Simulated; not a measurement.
# A self-consistent single point of ScBPt3 (Pm-3m, 5 atoms in the cell) with the unnamed code

Level of theory: PBEsol, PAW files made with PBE (plane waves; the unnamed code).

Input as run:

Unnamed-code input:
```yaml
crystal:
  lattice:
    - [4.27025800, 0.00000000, 0.00000000]
    - [0.00000000, 4.27025800, 0.00000000]
    - [0.00000000, 0.00000000, 4.27025800]
  atoms:
    - { symbol: Sc, position_ang: [0.00000000, 0.00000000, 0.00000000] }
    - { symbol: B, position_ang: [2.13512900, 2.13512900, 2.13512900] }
    - { symbol: Pt, position_ang: [0.00000000, 2.13512900, 2.13512900] }
    - { symbol: Pt, position_ang: [2.13512900, 0.00000000, 2.13512900] }
    - { symbol: Pt, position_ang: [2.13512900, 2.13512900, 0.00000000] }
basis:
  ecutwfc: 420.0
kpoints:
  mp_grid:
    grid: [5, 5, 5]
hamiltonian:
  xc: pbesol
  pseudopotentials:
    paw: { folder: ./paw }
    kind: paw
scf:
  occupations:
    method: gaussian
    width: 0.05
output:
  forces: true
  eigenvalues: true
  stress: true
```

Log, with long lists cut:

```
WARN dft: RAYON_NUM_THREADS=1 ignored (pool sized by the plan → 1); use --threads N
Pseudopotentials: kind: paw
Pseudopotential: Sc, paw, valence charge 11
Pseudopotential: B, paw, valence charge 3
Pseudopotential: Pt, paw, valence charge 18
Crystal: 5 atoms, lattice volume = 77.869 Å³
Basis set: ecut = 420 eV, 1503 PW (Γ), exchange–correlation on 60×60×60 points (8 copies of the dense FFT grid, shifted against one another)
Bands: 41, of which v1, the nominal top of the filled ones, is band 34 counted from 1 (33 counted from 0)
Symmetry: 48 space group operations
Space group: Pm-3m (ITA 221), of the structure as read, at distance tolerance 4.3e-5 Å
k-points: 10 of 125
PAW frozen core: Sc, regenerated for the run's functional, and the local potential with it
PAW frozen core: B, regenerated for the run's functional, and the local potential with it
PAW frozen core: Pt, regenerated for the run's functional, and the local potential with it
Initial density: superposition of atomic densities (chi_scale 0.1, normalization cell, long waves kept (reshape's long-wave potential 0.00 eV rms))
Initial wavefunctions: pseudopotential atomic-orbital guess
Eigensolver: davidson
Functional: x = pbesol(κ = 0.804, μ = 0.12345679012345678), c = pbesol(β = 0.046)
SCF iter   1: F=—  HF=-39431.681693 eV  |F-HF|=—  |Δ(HF+E_count)|=         —  Δρ=2.92e-1  dr2=1.33e2  ethr=3.10e-3  ⟨swp⟩=4.4  Hψ=1229  notcnv=0
all-band conjugate gradients solve this SCF's bands
preconditioner: auto → Kerker (q_TF=auto, 2.667 Å⁻¹)
SCF iter   2: F=—  HF=-39425.683286 eV  |F-HF|=—  |Δ(HF+E_count)|=    6.00e0  Δρ=1.54e-1  dr2=3.86e1  ethr=3.10e-3  ⟨swp⟩=2.0  Hψ=727  notcnv=0  defer=11
SCF iter   3: F=—  HF=-39423.425194 eV  |F-HF|=—  |Δ(HF+E_count)|=    2.26e0  Δρ=3.25e-2  dr2=1.52e0  ethr=3.10e-3  ⟨swp⟩=2.4  Hψ=645  notcnv=0  defer=11
SCF iter   4: F=—  HF=-39423.304695 eV  |F-HF|=—  |Δ(HF+E_count)|=   1.20e-1  Δρ=1.62e-2  dr2=4.55e-1  ethr=2.23e-3  ⟨swp⟩=2.1  Hψ=521  notcnv=0  defer=11
SCF iter   5: F=—  HF=-39423.246812 eV  |F-HF|=—  |Δ(HF+E_count)|=   5.79e-2  Δρ=6.42e-3  dr2=7.53e-2  ethr=6.68e-4  ⟨swp⟩=2.0  Hψ=458  notcnv=0  defer=11
SCF iter   6: F=—  HF=-39423.234113 eV  |F-HF|=—  |Δ(HF+E_count)|=   1.27e-2  Δρ=1.22e-3  dr2=2.27e-3  ethr=1.11e-4  ⟨swp⟩=2.0  Hψ=481  notcnv=0  defer=11
SCF iter   7: F=—  HF=-39423.233691 eV  |F-HF|=—  |Δ(HF+E_count)|=   4.22e-4  Δρ=2.48e-4  dr2=5.97e-5  ethr=3.34e-6  ⟨swp⟩=2.0  Hψ=613  notcnv=0  defer=11
SCF iter   8: F=—  HF=-39423.233646 eV  |F-HF|=—  |Δ(HF+E_count)|=   4.51e-5  Δρ=1.06e-4  dr2=1.85e-5  ethr=8.78e-8  ⟨swp⟩=1.1  Hψ=411  notcnv=0  defer=11
SCF iter   9: F=—  HF=-39423.233643 eV  |F-HF|=—  |Δ(HF+E_count)|=   2.97e-6  Δρ=1.41e-5  dr2=2.34e-7  ethr=2.72e-8  ⟨swp⟩=2.0  Hψ=515  notcnv=0  defer=11
SCF iter  10: F=-39423.233643 eV  HF=-39423.233643 eV  |F-HF|=1.16e-8  |Δ(HF+E_count)|=   4.08e-8  Δρ=3.41e-6  dr2=1.52e-8  ethr=1.47e-10  ⟨swp⟩=8.6  Hψ=1549  notcnv=0
SCF 1 converged in 10 iterations: F = -39423.233643 eV  dr2 = 1.52e-8
SCF converged after 10 iterations
Free energy (F): -39423.233643 eV
Harris-Foulkes:  -39423.233643 eV  (|F-HF|=1.16e-8)
Internal energy: -39423.226799 eV  (E = F + TS)
E sigma→0 (E₀):  -39423.230221 eV
Entropy (-TS):   -0.006844 eV (-1.369 meV/atom)
Fermi energy:    17.568691 eV
--- Per-component energies (eV) ---
  E_band       = -778.639953
  E_kinetic    = 2041.945336
  E_local      = -6216.445241  (includes V_loc(G=0)·N_el)
  E_nonlocal   = 771.706586
  E_hartree    = 2357.295232
  E_xc         = -809.922322
  E_vxc        = -955.154981  (∫ρ·V_xc dr)
  E_paw        = -29079.321624  (= ΣΔE_a)
  E_vpaw       = -1135.286652  (= ΣTr[D̂ρ^β])
  E_aug_tail   = 0.003306  (compensation charges beyond the density's cutoff)
  E_ewald      = -8489.492902
  E_core_change = 1.004830  (= ΣΔE_core)
  E_smearing   = -0.006844  (= −TS)
  E_closure    = 0.000000  (closes the sum)
  Σ components = -39423.233643   (vs F -39423.233643, Δ=0.00e0)
--- Forces (eV/Å), atoms counted from 1 ---
  atom   1  Sc    -0.00000000     0.00000000     0.00000000
   [... zero for the other atoms too ...]
  max |Σ_I F_I| component: 2.36e-28 eV/Å
--- Stress (GPa, compression-positive) ---
       -8.363188      -0.000000       0.000000
       -0.000000      -8.363188       0.000000
        0.000000       0.000000      -8.363188
  P = ⅓ Tr σ = -8.3632 GPa (-83.632 kbar)
  The stress holds the Pulay correction. Without it, at fixed plane waves, as pw.x and ABINIT print it: P = -8.4273 GPa
--- Band table (eV; the first three rows and the last of 10) ---
  k-point 0: bands = ["-81.2879", "-81.2785", "-81.2785", "-35.6899", "-35.6899", "-35.6899", "-35.2728", "-35.2728", "-35.2728", "-35.2658", "-35.2658", "-35.2658", "-32.9894", "-11.6418", "-11.6418", "-11.6418", "5.6015", "10.5219", "11.9084", [...]
  k-point 1: bands = ["-81.2871", "-81.2793", "-81.2785", "-35.6882", "-35.6882", "-35.6864", "-35.2772", "-35.2732", "-35.2732", "-35.2672", "-35.2672", "-35.2660", "-32.9885", "-11.6481", "-11.6425", "-11.6425", "5.9134", "10.8158", "12.0196", [...]
  k-point 2: bands = ["-81.2853", "-81.2811", "-81.2785", "-35.6854", "-35.6854", "-35.6806", "-35.2844", "-35.2742", "-35.2742", "-35.2690", "-35.2690", "-35.2665", "-32.9870", "-11.6583", "-11.6435", "-11.6435", "6.6043", "10.7230", "11.7718", [...]
  k-point 9: bands = ["-81.2822", "-81.2813", "-81.2813", "-35.7843", "-35.6267", "-35.6267", "-35.3234", "-35.3218", "-35.3218", "-35.2281", "-35.2281", "-35.2269", "-32.9876", "-11.6523", "-11.6507", "-11.6507", "8.6329", "9.6838", "9.6838", [...]
```

The run converged in 10 iterations.

The starting cell comes from a database of computed structures (which also holds hypothetical and non-ambient phases and stackings), without a prior relaxation at this level. Its lattice was rescaled by a random factor within 2.5 % of one. Spin-orbit coupling is off. Spin polarisation is off. With a pressure of about -8 GPa the cell is away from its equilibrium volume at this level. The unnamed code's pressure includes its estimate of the finite-basis (Pulay) stress.
